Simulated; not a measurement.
Base system: SrTiO3 in the cubic perovskite structure (space group Pm-3m, No. 221; a = 3.8911 Å). Axes: x, y, z lie along the cube axes.

Calculations: Kohn–Sham DFT with the PBEsol functional, run with PAW and 420 eV plane waves, no spin-orbit coupling.

Strains are applied to the cell, with the other cell strains held at zero, and any free atomic positions relax.

One change was made to it. Results:

The energy grows by 4.4 meV/atom.

**Question.** Which change produced these results?
A) uniaxial strain ε_zz = −1.80 %
B) uniaxial strain ε_zz = −2.40 %
C) uniaxial strain ε_zz = −3.00 %
D) uniaxial strain ε_zz = −0.60 %
E) uniaxial strain ε_zz = −1.20 %

**Answer.** A, uniaxial strain ε_zz = −1.80 %. For comparison, the energy relative to the base in the other runs: uniaxial strain ε_zz = −0.60 % gives +0.5 meV/atom; uniaxial strain ε_zz = −2.40 % gives +8.1 meV/atom; uniaxial strain ε_zz = −3.00 % gives +13 meV/atom; uniaxial strain ε_zz = −1.20 % gives +1.9 meV/atom.

Whether these cells are dynamically stable was not tested. The final runs are not spin-polarised. Many cubic perovskites are stable only at high temperature; tilts and polar distortions were not tested.
